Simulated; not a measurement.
PbTiO3: point defects

The parent structure is a 20-atom supercell of PbTiO₃ (space group P4mm, No. 99; a = 3.860 Å, c = 4.260 Å) at its relaxed geometry.

One neutral defect a cell, atoms relaxed at fixed cell.

Method: PBEsol (PAW, no spin-orbit coupling).

```json
[
 {"case": "perfect supercell", "pressure": "0.0 GPa", "total moment of the cell": "–", "gap of the supercell": "1.70 eV", "largest displacement of a host atom from its site in the perfect cell": "–"},
 {"case": "Pb on a Ti site (antisite), symmetric start", "pressure": "7.2 GPa", "total moment of the cell": "0.0 μB", "gap of the supercell": "1.64 eV", "largest displacement of a host atom from its site in the perfect cell": "0.22 Å"},
 {"case": "Li interstitial (started 1.94 Å from the nearest host atom)", "pressure": "___", "total moment of the cell": "___", "gap of the supercell": "zero", "largest displacement of a host atom from its site in the perfect cell": "___"},
 {"case": "Ti on a Pb site (antisite), symmetric start", "pressure": "0.0 GPa", "total moment of the cell": "1.3 μB", "gap of the supercell": "zero", "largest displacement of a host atom from its site in the perfect cell": "0.08 Å"}
]
```

Some entries are withheld; estimate them.


- Li interstitial (started 1.94 Å from the nearest host atom), pressure: 4.7 GPa
- Li interstitial (started 1.94 Å from the nearest host atom), total moment of the cell: 0.3 μB
- Li interstitial (started 1.94 Å from the nearest host atom), largest displacement of a host atom from its site in the perfect cell: 0.32 Å

Other magnetic orders, which the real material may have, were not ruled out. The cell is small, so the values are those of an ordered compound at a high defect concentration; dilute-limit values will differ. A case with no gap was solved on a k-mesh chosen for an insulator, which is coarse for it. Defects with a symmetric start kept the site's symmetry and may sit on a saddle; the others started slightly shaken. Spin-orbit coupling, missing from the scalar runs, can matter with Pb. The seeded moment vanished for Pb on a Ti site (antisite). The Li interstitial's cell ended with a weak fractional moment, which may change on a denser k-mesh. No Hubbard U is applied, and correlation can decide whether such a compound is a metal. Spin-polarised in the final run: Pb on a Ti site (antisite), Li interstitial (started 1.94 Å from the nearest host atom) and Ti on a Pb site (antisite); the other runs are not.
